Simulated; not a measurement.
## Monolayer 1T PtS2 under +4 % biaxial strain

Method: PBE (plane waves to 420 eV, PAW).

Set-up: 3 atoms; mesh 12x12x1; 0.025 eV smearing; dipole correction on; all atoms relaxed; held to the start's symmetry, so lower structures may exist; no spin, no spin-orbit, no U.

- gap of the slab on its k-mesh: 1.47 eV
- highest filled level below the top vacuum level: 6.27 eV
- energy released by relaxation: 0.063 eV
- cost: about 12 core-seconds (a rough figure)
